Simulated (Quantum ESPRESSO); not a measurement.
# Short convergence ladders for a (001) slab of TaC (cut from a parent of space group no. 225; 8 atoms in the cell)

```
CELL_PARAMETERS angstrom
      3.13793     0.00000     0.00000
     -3.13793     3.13793     0.00000
      0.00000     0.00000    20.65660
ATOMIC_POSITIONS crystal
  C  0.00000 0.50000 0.44629
  C  0.00000 0.00000 0.33887
  C  0.00000 0.50000 0.66112
  C  0.00000 0.00000 0.55371
  Ta 0.00000 0.00000 0.44629
  Ta 0.00000 0.50000 0.33887
  Ta 0.00000 0.00000 0.66112
  Ta 0.00000 0.50000 0.55371
```

Base method: PBEsol, GBRV 1.5 ultrasoft (PBESOL) pseudopotentials (plane waves; Quantum ESPRESSO).

Base settings: ecutwfc = 40 Ry; ecutrho = 320 Ry; occupations = smearing; smearing = gauss; degauss = 0.0073499 Ry; mixing_mode = local-TF; potentials = {C: c_pbesol_v1.2.uspp.F.UPF, Ta: ta_pbesol_v1.uspp.F.UPF}; K_POINTS = automatic 7 7 1 0 0 0; conv_thr = 1e-10 Ry; mixing_beta = 0.3.

The count of work is k-points × plane waves × bands × iterations; it is no time. Core times come from one kind of shared machine, to one figure; runs under 30 s give none.

**The vacuum**

The mesh stays at the base's, so the ladder's end is converged at best in this setting alone.

Only quantities that move along the ladder and can be compared are tabulated.

```csv
vacuum between outermost atoms (Å),free energy less the last step's (meV/atom),largest difference of a force vector from the last step's (eV/Å),count of work / last,core time / last (rough)
3.0,-109.84,1.931,0.24,0.2
5.0,-3.58,0.363,0.34,0.3
14.0,0.05,0.001,0.74,0.7
20.0,0.00,0.000,1.0,1
```

Smallest vacuum between outermost atoms (Å) that holds the free energy within 1 meV/atom of the last step, with all finer ones: 14.0; the step before is off by 3.6 meV/atom.

Smallest vacuum between outermost atoms (Å) that holds the forces within 0.01 eV/Å of the last step, with all finer ones: 14.0; the step before is off by 0.36 eV/Å.

**The k-point mesh**

Only quantities that move along the ladder and can be compared are tabulated.

| K_POINTS | free energy less the last step's (meV/atom) | largest difference of a force vector from the last step's (eV/Å) | count of work / last | core time / last (rough) |
|---|---|---|---|---|
| automatic 3 3 1 0 0 0 | 92.77 | 0.740 | 0.11 | 0.5 |
| automatic 5 5 1 0 0 0 | -1.00 | 0.109 | 0.21 | 0.4 |
| automatic 7 7 1 0 0 0 | -5.23 | 0.163 | 0.39 | 0.7 |
| automatic 12 12 1 0 0 0 | 0.00 | 0.000 | 1.0 | 1 |

The core times of this ladder are too noisy to show the saving: the 3 3 1 mesh has about half the work of 5 5 1, yet a longer time. The count of work is the better guide.

Coarsest K_POINTS that holds the forces within 0.02 eV/Å: not settled: the last two steps still differ by 0.16 eV/Å, over half the tolerance, so the ladder does not show it.

Coarsest K_POINTS that holds the free energy within 2 meV/atom: not settled: the last two steps still differ by 5.2 meV/atom, over half the tolerance, so the ladder does not show it.

**The plane-wave cutoff**

Moved along: ecutrho.

The mesh stays at the base's, so the ladder's end is converged at best in this setting alone.

Only quantities that move along the ladder and can be compared are tabulated.

```tsv
ecutwfc	free energy less the last step's (meV/atom)	largest difference of a force vector from the last step's (eV/Å)	count of work / last	core time / last (rough)
20 Ry	574.85	0.126	0.26	0.3
28 Ry	71.48	0.010	0.45	0.3
40 Ry	20.62	0.002	0.76	0.9
48 Ry	0.00	0.000	1.0	1
```

Coarsest ecutwfc that holds the free energy within 5 meV/atom: not settled: the last two steps still differ by 21 meV/atom, over half the tolerance, so the ladder does not show it.

Coarsest ecutwfc that holds the forces within 0.005 eV/Å of the last step, with all finer ones: 40 Ry; the step before is off by 0.010 eV/Å.

On the base run: the starting cell has typed, rounded lattice constants, without a prior relaxation at this level. The slab is cut from that crystal, and its faces are unrelaxed. Its lattice was rescaled by up to half a per cent. Spin polarisation is off. In the base run, forces exceed 1 eV/Å.
